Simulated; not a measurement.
Checking a run of the unnamed code on SrLaCo2O6 (Fm-3m, 10 atoms in the cell). The aim is a self-consistent single point with DFT, LDA (PW92), plane waves, default PAW files made with PBE.

Cell that was meant: a = 5.4319 Å, b = 5.4319 Å, c = 5.4319 Å, α = 60.00°, β = 60.00°, γ = 60.00°.

Part of the input:

Unnamed-code input:
```yaml
    - { symbol: O, position_ang: [1.920484, 0.000000, 1.920484] }
    - { symbol: O, position_ang: [1.920484, 3.840968, 1.920484] }
kpoints:
  mp_grid: { grid: [1, 1, 1] }
hamiltonian:
  xc: lda
  pseudopotentials: { kind: paw }
```

Output, abridged:

```
WARN basis.ecutwfc = 420 eV, the default
WARN dft: RAYON_NUM_THREADS=1 ignored (pool sized by the plan → 1); use --threads N
   [... lines left out ...]
PAW frozen core: O, regenerated for the run's functional, and the local potential with it
Initial density: superposition of atomic densities (chi_scale 0.1, normalization cell, long waves kept (reshape's long-wave potential 0.00 eV rms))
Starting moments: Σ|m| = 6 μB on 2 of 10 sites
Initial wavefunctions: pseudopotential atomic-orbital guess
Eigensolver: davidson
Functional: x = slater, c = lda
SCF iter   1: F=—  HF=-22974.390251 eV  |F-HF|=—  |Δ(HF+E_count)|=         —  Δρ=4.75e-2 (↑4.75e-2 ↓3.88e-2)  dr2=4.11e0  dr2_m=5.90e-1  M=4.998 μB ∫|m|=5.291 μB  β_m=0.30  ethr=3.10e-3  ⟨swp⟩=6.0  Hψ=400  notcnv=0
Mixer restart at iter 1: flushing history
all-band conjugate gradients solve this SCF's bands
preconditioner: auto → Resta (q_TF=auto, 2.630 Å⁻¹)
   [... lines left out ...]
SCF iter  19: F=—  HF=-22974.228498 eV  |F-HF|=—  |Δ(HF+E_count)|=   1.18e-6  S|Δr|=    0.00e0  Δρ=1.59e-5 (↑3.21e-6 ↓1.59e-5)  dr2=2.08e-7  dr2_m=7.82e-8  M=5.098 μB ∫|m|=5.339 μB  β_m=0.95  ethr=2.67e-8  ⟨swp⟩=1.0  Hψ=106  notcnv=0  defer=12
SCF iter  20: F=-22974.228498 eV  HF=-22974.228498 eV  |F-HF|=1.34e-8  |Δ(HF+E_count)|=   3.65e-9  S|Δr|=    0.00e0  Δρ=4.73e-6 (↑1.02e-6 ↓4.73e-6)  dr2=1.83e-8  dr2_m=7.28e-9  M=5.098 μB ∫|m|=5.339 μB  ethr=1.10e-10  ⟨swp⟩=10.0  Hψ=418  notcnv=0
SCF 1 converged in 20 iterations: F = -22974.228498 eV  dr2 = 1.83e-8
Stability not checked (fill_not_monotonic)
Magnetization: 5.0979 μB (48.0489 up, 42.9511 down)
Absolute magnetization: 5.3569 μB (∫|ρ↑−ρ↓|, with the PAW one-centre terms)
Spin contamination: 0.0434 ħ² per cell (⟨S²⟩ above its minimum at these occupations)
Per-site moments (μB) at R_I (Å): [(0.013830916372791801, 1.1203394891372191), (0.01027295610382632, 1.1203394891372191), (1.913903729783138, 0.79219965), (1.9139037297831378, 0.79219965), (0.14660576440215728, 0.79219965), (0.14660576440215722, [...]
   [... lines left out ...]
Free energy (F): -22974.228498 eV
Fermi energy:    11.885479 eV
   [... lines left out ...]
   [... zero for the other atoms too ...]
--- Stress (GPa, compression-positive) ---
        1.830272       0.000000      -0.000000
       -0.000000       1.830272      -0.000000
       -0.000000      -0.000000       1.830272
  P = ⅓ Tr σ = 1.8303 GPa (18.303 kbar)
  The stress holds the Pulay correction. Without it, at fixed plane waves, as pw.x and ABINIT print it: P = 0.9737 GPa
```

**Question.** Is anything amiss in this input, and did it matter?

**Answer.** The run is not sound. The fault is a single k-point for a small metallic cell. One k-point cannot sample the Fermi surface of a small cell. To fix it, use a converged k-point mesh. The run converged in 20 iterations without an error; against the sound input the free energy rises by 896 meV/atom, the pressure goes from -15.23 to 1.83 GPa and the size of the net moment goes from 0.39 to 0.51 μB/atom.

An input that runs soundly differs in these lines (not the only fix; some lines may just follow from the change or write a value another way):
```diff
-  mp_grid: { grid: [1, 1, 1] }
+  mp_grid: { grid: [5, 5, 5] }
```

With that input, the run converged in 16 iterations: free energy E − TS (on the zero of these files) -22983.1871 eV; Fermi level (on the code's own zero) 11.71 eV; pressure -15.23 GPa; size of the cell's spin moment 3.85 μB (DFT, LDA (PW92), plane waves, default PAW files made with PBE).

On the sound input: the starting cell comes from a database of computed structures (which also holds hypothetical and non-ambient phases and stackings), without a prior relaxation at this level. Its lattice was rescaled by a random factor within 2.5 % of one. The magnetic order is the one reached from the typed start; others were not searched systematically. With a pressure of about -15 GPa the cell is away from its equilibrium volume at this level. The unnamed code's pressure includes its estimate of the finite-basis (Pulay) stress. Without the estimate this run gives -16.17 GPa.
